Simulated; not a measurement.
BaSnO$_{3}$ under load (space group Cmmm), the program with PBEsol with spin-orbit coupling, rigid bands. Condition of this run: uniaxial stress along [110] of -1 GPa (compression positive) (the target of the relaxation). Band gap 0.83 eV, N_c = 1.64e18 cm⁻³ and N_v = 2.86e20 cm⁻³ at 300 K, conductivity masses along y (a = (4.13, 0.01, 0.00) Å; b = (0.01, 4.13, 0.00) Å; c = (0.00, 0.00, 4.12) Å) of 0.168 mₑ (electrons) and 1.96 mₑ (holes). Take k_BT = 0.02585 eV.

Task: Find the intrinsic carrier density and the intrinsic Fermi level.

Result: n_i = √(N_c N_v) exp(−E_g/2k_BT) = 2.17e19 × exp(−16.05) = 2.3e12 cm⁻³. The level lies (k_BT/2) ln(N_v/N_c) = 67 meV from mid-gap (positive towards the conduction band). Each 0.1 eV added to the gap lowers n_i by a factor of 6.9.

Task: What thermal injection velocity √(2k_BT/πm) limits a ballistic channel along the direction named?

Result: 1.31e7 cm/s for electrons and 3.84e6 cm/s for holes, a ratio of √(m_h/m_e) = 3.42, for dilute carriers.

Task: A film of it is 8 nm thick, with its normal along the direction named. Estimate the confinement energies in an infinite well.

Result: ħ²π²/(2m t²) = 0.376 eV·nm²/(m/mₑ × t²) gives 35.0 meV for electrons and 3.00 meV for holes, so the gap would widen to about 0.87 eV. Finite barriers and nonparabolic bands lower this, and with several valleys or bands the heaviest mass along the normal sets the lowest level, not this average.

Rigid bands with the computed gap; masses take one relaxation time for all states.
